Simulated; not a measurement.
# PbI2: pressure 45 GPa

The reference is PbI2 in the CdI2 type structure (space group P-3m1, No. 164; a = 4.558 Å, c = 6.975 Å).

It is then changed as follows: cell and atoms relaxed at a pressure of 45 GPa.

All numbers come from PBE-D3(BJ)/PAW, without spin-orbit coupling. Γ-centred 8×8×5 mesh, Fermi–Dirac width 0.05 eV.

```json
[
 {"quantity": "volume per atom", "base": "41.84 Å³", "changed": "21.15 Å³", "shift": "-20.69 Å³"},
 {"quantity": "density", "base": "6.10 g/cm³", "changed": "12.07 g/cm³", "shift": "+5.97 g/cm³"},
 {"quantity": "lattice parameter a", "base": "4.558 Å", "changed": "3.202 Å", "shift": "-1.3569 Å"},
 {"quantity": "c/a ratio", "base": "1.530", "changed": "2.233", "shift": "+0.7024"},
 {"quantity": "enthalpy H = E + PV relative to the base's energy", "base": "–", "changed": "+7.65 eV/atom", "shift": "–"},
 {"quantity": "band gap", "base": "2.18 eV", "changed": "zero", "shift": "–"}
]
```

The mesh was chosen for an insulator and is coarse for the gapless case. From pressure 45 GPa on, the axis ratios lie over 15 % from the base's, so the cell there is far from its starting form. Spin-orbit coupling, missing from the scalar runs, can matter with I and Pb. Load acts through the strain it causes; cell and atoms are relaxed under it. Whether these cells are dynamically stable was not tested. No other phases were tried under pressure. All final runs are without spin polarisation.
